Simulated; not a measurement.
Related cells compared by their Bader charge of Al.

Cell A: AlC16 (C2/m), 17 atoms in the cell; this is a structure built by hand that this text hasn't matched to a measured one, k-point mesh 8×8×5 on the run's own vectors.
```yaml
crystal:
  lattice:
    - [-4.31150, 2.48950, -0.00965]
    - [-4.31150, -2.48950, -0.00965]
    - [-1.42200, 0.00000, 6.76848]
  atoms:
    - { symbol: C, position: [0.00037, 0.00037, 0.99578] }
    - { symbol: C, position: [0.16549, 0.16549, 0.99655] }
    - { symbol: C, position: [0.91722, 0.91722, 0.50516] }
    - { symbol: C, position: [0.08270, 0.08270, 0.50380] }
    - { symbol: C, position: [0.00048, 0.49613, 0.99536] }
    - { symbol: C, position: [0.16869, 0.66430, 0.99490] }
    - { symbol: C, position: [0.91728, 0.41285, 0.50513] }
    - { symbol: C, position: [0.08543, 0.58108, 0.50464] }
    - { symbol: C, position: [0.49613, 0.00048, 0.99536] }
    - { symbol: C, position: [0.66430, 0.16869, 0.99490] }
    - { symbol: C, position: [0.41285, 0.91728, 0.50513] }
    - { symbol: C, position: [0.58108, 0.08543, 0.50464] }
    - { symbol: C, position: [0.49885, 0.49885, 0.99620] }
    - { symbol: C, position: [0.66434, 0.66434, 0.99479] }
    - { symbol: C, position: [0.41607, 0.41607, 0.50345] }
    - { symbol: C, position: [0.58120, 0.58120, 0.50420] }
    - { symbol: Al, position: [0.79071, 0.79071, 0.25000] }
```

Cell B: AlC6 (P6/mmm), 7 atoms in the cell; this is a structure built by hand that this text hasn't matched to a measured one, k-point mesh 10×10×10 on the run's own vectors.
```
AlC6
1.0
    5.79500     0.00000     0.00000
    0.00000     3.69997     2.13618
    0.00000    -3.69997     2.13618
C Al
6 1
Cartesian
  0.00000   0.00000   4.28354
  0.00000  -1.23385   3.57116
  0.00000  -1.23383   2.14645
  0.00000  -2.46612   1.43498
  0.00000   1.23383   2.14645
  0.00000   0.00000   1.43408
  2.89750   0.00000   2.85979
```

Computed with an electronic-structure code (plane waves, PAW), the program's default PAW set, cutoff 420 eV, 500 eV for r2SCAN. The structures are at rest with PBE+D3(BJ); other levels are single points on them. HSE06 runs on coarser k-point meshes. Some cells are metallic or hold partly filled levels, where a hybrid on a coarse mesh is less sure. Neutral cells; Fermi-Dirac smearing of at most 0.05 eV in the solids, energies taken to zero width. The lattices are those relaxed with PBE+D3(BJ), so at other levels the solids can be strained, which adds to the spread. Larger cells are relaxed on a coarser mesh till forces fall under 0.03 eV/Å, which some starts already meet. Cells are local rest points, mostly with their start's symmetry. A dispersion term ran beside these levels; it doesn't touch the electrons. Electrons of density maxima off the nuclei are shared among the atoms. Mean over the atoms, with the range where they differ; positive means electrons lost.

Problem. What does r2SCAN give for the Bader charge of Al of each cell (e)?

Solution. 
```
system  r2SCAN
------  ------
A         2.32
B         0.32
```

With r2SCAN the value of A exceeds that of B by 2 e.

Problem. Does the picture change with the functional?

Solution. 
```tsv
system	PBE	HSE06
A	2.23	2.30
B	0.33	0.36
```

With PBE the value of A exceeds that of B by 1.9 e. With HSE06 the value of A exceeds that of B by 1.94 e.

The program is a first-principles code.
